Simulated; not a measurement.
# Worked sum: formation energy of ZnS (rock salt, Fm-3m) from the elements

We look at the formation energy of ZnS (rock salt, Fm-3m) from the elements. Reaction: S (Fddd) + Zn (hcp) → ZnS (rock salt). The sign is products less reactants. The value is per atom of the solid.

ZnS (rock salt, Fm-3m), 8 atoms in the cell; this is a structure built by hand that this text hasn't matched to a measured one. Conventional cell: a = b = c = 5.0340 Å, α = β = γ = 90.00°.

The program with PAW potentials; structures come from PBE+D3(BJ) relaxations, nuclei static, no net charge. The program runs with its default PAW set. Larger cells are relaxed from a start prepared with the learned potential CHGNet, on a coarser mesh till forces fall under 0.03 eV/Å, which some starts already meet. Space groups of crystals are read within 0.01 Å.

Total energies of the cells in eV, at zero smearing width. They compare only within one column; the weights balance every element.

| cell | atoms | weight | PBE+D3(BJ) |
|---|---|---|---|
| ZnS (rock salt) | 8 | +8 | -16891.39425 |
| S (Fddd) | 32 | −1 | -28872.18943 |
| Zn (hcp) | 2 | −16 | -6638.89362 |

PBE+D3(BJ): 8 × (-16891.39425) − (-28872.18943) − 16 × (-6638.89362) = -36.667 eV; dividing by 64 atoms gives -0.57 eV/atom.

What follows from the PBE+D3(BJ) value: A formula unit of ZnS has 2 atoms, so it forms with -0.5729 × 2 = -1.146 eV, or -110.6 kJ/mol at 96.485 kJ/mol per eV.
